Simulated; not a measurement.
# F on the 1x1 (101) (indexed on the two-atom tetragonal cell) surface of TiAl (cut with top plane Al + Ti), one in a 2x1 cell, started at the site 'bridge Ti-Ti (span 2.8 Å)'

Method: r2SCAN, at the PBE geometry (plane waves to 500 eV, PAW).

Set-up: 17 atoms, 7.1 Å thick at the start under the adsorbate (thin: gaps and levels are the slab's own); mesh 5x6x1; 0.1 eV smearing; dipole correction on; single point; on the structure that PBE left under its start's symmetry; no spin, no spin-orbit, no U, no dispersion correction. At the end it is bonded to Al + 2 Ti. In PBE it is, or lies within 0.03 eV of, the lowest of the starts that converged; the order may differ at this level.

```
Quantity                                                                                                                        Value
--------------------------------------------------------------------------------------  ---------------------------------------------
adsorption energy against ½ F2(g) at the same level                                                                          -5.21 eV
work function of the top face                                                                                                 4.35 eV
change of the work function                                                                                                 -0.023 eV
change of the step from the bottom to the top vacuum level, against the clean slab                                          -0.020 eV
height of the binding atom over the mean of the host atoms within 0.3 Å of the top one                                        1.259 Å
nearest host atoms of the binding atom                                                       Al at 2.06 Å, Ti at 2.11 Å, Ti at 2.11 Å
note                                                                                    the adsorbate left its starting site by 0.9 Å
cost                                                                                                  around 2.2 core-minutes (rough)
```

A negative adsorption energy means that the adsorbate is more stable on the surface than in its reference.
